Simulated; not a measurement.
**Defect calculation: Er_Mg in rock-salt MgO**

All values below come from PBE, PAW (plane waves to 420 eV). A supercell of 64 sites (2×2×2 repeats of a cell of 8 atoms) was used; the energies come from a 2×2×2 shifted sampling of its zone. Site at the start: the Mg site. Energies of charged states are corrected for periodic images (point charge plus alignment at distant sites). Dielectric constants: PBE linear response of the host. Host gap at this level: 4.46 eV. A cell of this size leaves errors of a few tenths of an eV. Levels are measured in PBE's own, too narrow, gap. Spin–orbit coupling is left out, and no Hubbard U is applied to the open shells. Each state is the lowest found from its start.

Charges with a result: +2, +1, 0, −1. Others weren't obtained, and one of them could lie lower, also by skipping a charge.

```
charge  moment (μB)  point group  largest move off a lattice site (Å)  image correction with alignment (eV)
------  -----------  -----------  -----------------------------------  ------------------------------------
+2†             4.0            –                                 0.09                                  1.72
+1              3.0           Oh                                 0.07                                  0.69
0†       fractional            –                                 0.12                                  0.00
−1†             2.9            –                                 0.12                                 -0.34
```

† Not settled in this cell, so no level is given: charge +2: level within 0.1 eV of a band edge or past it; charge 0: fractional moment, a level filled in part; charge −1: a level filled in part, a large or scattered potential alignment, level within 0.1 eV of a band edge or past it.

Point groups are those of the whole cell at tolerances of 0.03 and 0.1 Å ("near" where only the looser one holds); none is given for unsettled states.

Starting moments that weren't kept: charge +2 began with 2 μB and ended with 4.0.

Flagged in the runs: a doubtful potential alignment.

All states together cost roughly 2.9 core-hours.
